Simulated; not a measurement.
Step 3 of the relaxation of Te vacancy + 1 H in zinc-blende CdTe, charge +1: positions (Å) and forces (eV/Å). Calculation: PBE, PAW (plane waves to 420 eV). 2×2×2 shifted k-points, no spin polarisation. The relaxation began from host sites, with small random moves. Other starts of this defect can end lower.

```
64
Lattice="13.2400 0.0000 0.0000 0.0000 0.0000 -13.2400 0.0000 13.2400 0.0000" Properties=species:S:1:pos:R:3:forces:R:3 pbc="T T T"
Cd    -0.0475     0.0003    -0.0481   -0.0503    0.0027   -0.0311
Cd     0.1928     3.5038    -3.1173    0.1644    0.1545    0.1651
Cd     3.4946     3.0606     0.1781    0.1114   -0.0649    0.0762
Cd     3.2577     0.0004    -3.3610   -0.0287    0.0069   -0.0425
Te     1.5914     1.6887    -4.9373    0.0254    0.0221    0.0359
Te     4.9724     1.6247    -1.7179   -0.0026    0.0010    0.0320
Te     4.9772     4.9034    -5.0003   -0.0059    0.0328    0.0105
Cd    -0.2538     6.8160     0.1969   -0.0553    0.1091    0.0908
Cd    -0.0077     9.9691    -3.3154    0.0236    0.0115    0.0201
Cd     3.3011     9.9630    -0.0151   -0.0208   -0.0086   -0.0172
Cd     3.5060     6.8094    -3.5679    0.1154    0.0675   -0.0746
Te     1.6484    11.5947    -1.6611   -0.0035   -0.0098   -0.0079
Te     1.5992     8.2750    -4.9881    0.0033    0.0237   -0.0115
Te     4.9521     8.2580    -1.6350   -0.0015    0.0158   -0.0325
Te     4.9512    11.5816    -4.9670    0.0018    0.0092   -0.0171
Cd     0.0036     0.0131    -6.6102   -0.0096   -0.0172   -0.0181
Cd    -0.0054     3.3056    -9.8971    0.0242    0.0229    0.0206
Cd     3.2609     3.2603    -6.6235   -0.0187   -0.0426    0.0043
Cd     3.3144    -0.0141    -9.9237   -0.0442   -0.0180   -0.0040
Te     1.6481     4.9587    -8.2648   -0.0093   -0.0079   -0.0193
Te     1.5999     1.6316   -11.5870    0.0034   -0.0159    0.0217
Te     4.9523     1.6488    -8.2809   -0.0025   -0.0046    0.0088
Te     4.9485     4.9844   -11.6020    0.0040   -0.0375    0.0006
Cd    -0.0465     6.5749    -6.6219   -0.0527   -0.0398    0.0119
Cd    -0.0306     9.9330    -9.9282    0.0537   -0.0241   -0.0222
Cd     3.3178     9.9361    -6.6309   -0.0420   -0.0075   -0.0180
Cd     3.2969     6.6025    -9.9002   -0.0138   -0.0032    0.0004
Te     1.6395    11.5723    -8.2834    0.0183    0.0354    0.0223
Te     1.6794     8.2675   -11.5950   -0.0400   -0.0087   -0.0050
Te     4.9595     8.2673    -8.2815    0.0002    0.0127   -0.0111
Te     4.9596    11.5792   -11.5922    0.0101   -0.0051    0.0176
Cd     6.6314    -0.0141     0.0109   -0.0052   -0.0101   -0.0553
Cd     6.6638     3.3019    -3.3163    0.0091    0.0244    0.0134
Cd     9.9304     3.2608    -0.0529   -0.0017   -0.0425   -0.0258
Cd     9.9441     0.0096    -3.3076   -0.0220   -0.0210   -0.0088
Te     8.2829     4.9604    -1.6595   -0.0069   -0.0075   -0.0059
Te     8.2750     1.6410    -4.9776   -0.0025   -0.0133   -0.0069
Te    11.6154     1.6850    -1.7190    0.0356    0.0262    0.0272
Te    11.6175     4.9044    -4.9312    0.0230    0.0226    0.0175
Cd     6.6487     6.6086    -0.0113    0.0058   -0.0175   -0.0081
Cd     6.6176     9.9308    -3.3394   -0.0176   -0.0243    0.0508
Cd     9.9126     9.9400     0.0104   -0.0024   -0.0017   -0.0448
Cd     9.9287     6.5732    -3.3541    0.0060   -0.0356   -0.0535
Te     8.2641    11.5726    -1.6713    0.0259    0.0360    0.0113
Te     8.2718     8.2640    -4.9661    0.0106   -0.0003   -0.0184
Te    11.5565     8.2802    -1.7107    0.0009    0.0114    0.0211
Te    11.5757    11.5822    -4.9783   -0.0075    0.0049   -0.0054
Cd     6.6126    -0.0070    -6.6268   -0.0034   -0.0029    0.0007
Cd     6.6174     3.2801    -9.9317   -0.0223    0.0491   -0.0222
Cd     9.9423     3.3070    -6.6098   -0.0031    0.0085   -0.0077
Cd     9.9230    -0.0054    -9.9332   -0.0036   -0.0034   -0.0143
Te     8.2675     4.9454    -8.2897    0.0262    0.0160    0.0336
Te     8.2728     1.6543   -11.5972    0.0113   -0.0165    0.0000
Te    11.5764     1.6448    -8.2819   -0.0051   -0.0090    0.0081
Te    11.5581     4.9084   -11.5851   -0.0089    0.0083    0.0152
Cd     6.6359     6.6306    -6.6409   -0.0050   -0.0534   -0.0045
Cd     6.6229     9.9332    -9.9256   -0.0111   -0.0077   -0.0092
Cd     9.9213     9.9279    -6.6252   -0.0003   -0.0155   -0.0041
Cd     9.9183     6.6269    -9.9216   -0.0094   -0.0403   -0.0003
Te     8.2711    11.5829    -8.2781   -0.0020   -0.0013   -0.0009
Te     8.2692     8.2691   -11.5889   -0.0113    0.0036    0.0078
Te    11.5832     8.2655    -8.2772   -0.0263   -0.0054    0.0067
Te    11.5828    11.5831   -11.5952   -0.0214    0.0096   -0.0084
H      1.2470     4.5154    -2.0609   -0.1132   -0.1032   -0.1155
```

The cell's energy here lies 0.071 eV above the relaxed end, reached after 7 steps.
